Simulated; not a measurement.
Consider a 24-atom cell of (Zr,Sn)O2 built from the polar orthorhombic (Pca2_1) structure, site fractions Zr 0.125, Sn 0.875, short-range order -0.14 among the nearest mixed sites of the first mixed sublattice (0 is random, a negative value favours unlike neighbours), space group P2 at the end. Its start, after a pre-relaxation with the learned potential CHGNet in which it already left that structure type:

```xyz
24
Lattice="5.8487 -0.0018 -0.0167 -0.0001 9.6630 -0.0494 -0.0139 -0.0279 5.3095" Properties=species:S:1:pos:R:3 pbc="T T T"
Zr     3.3726     3.6084     1.5320
Sn     3.4196     8.4440     1.5097
Sn     5.3594     3.6027     4.1819
Sn     5.3307     8.4275     4.1619
Sn     2.3959     1.1607     4.2114
Sn     2.4079     6.0402     4.1748
Sn     0.4903     1.1836     1.5698
Sn     0.5010     6.0512     1.5122
O      5.0497     4.7053     0.6243
O      4.9951     9.5586     0.5931
O      3.7585     4.7240     3.2854
O      3.7453     9.5302     3.2590
O      0.8158     0.0629     3.3049
O      0.8384     4.9267     3.2681
O      2.0836     0.0924     0.6519
O      2.1081     4.9770     0.6178
O      2.0777     2.2727     2.4700
O      2.0744     7.1537     2.4349
O      0.8410     2.3040    -0.1809
O      0.8433     7.1756    -0.2190
O      3.7572     2.5137    -0.2298
O      3.7787     7.3408    -0.2238
O      5.0176     2.4947     2.4481
O      4.9957     7.3309     2.4179
```

Computed with PBE (plane waves to 420 eV, PAW). No spin–orbit coupling. Its k-point mesh 4×2×4, Fermi–Dirac width 0.01 eV.

Q: Predict the alloy's volume, bond lengths and gap.

A: 
- volume per atom: 12.40 Å³
- O–Sn bonds (within 1.22 times the sum of covalent radii): 2.098 Å on average, from 2.048 to 2.152 (42)
- O–Zr bonds (within 1.22 times the sum of covalent radii): 2.121 Å on average, from 2.055 to 2.208 (6)
- check of the structure type: not passed: over a tenth of the atoms count other neighbours than the ideal type within 1.2 times their shortest bond (scaled by covalent radii), so no mixing enthalpy is given
- PBE gap over the mesh and listed points off it: 1.49 eV
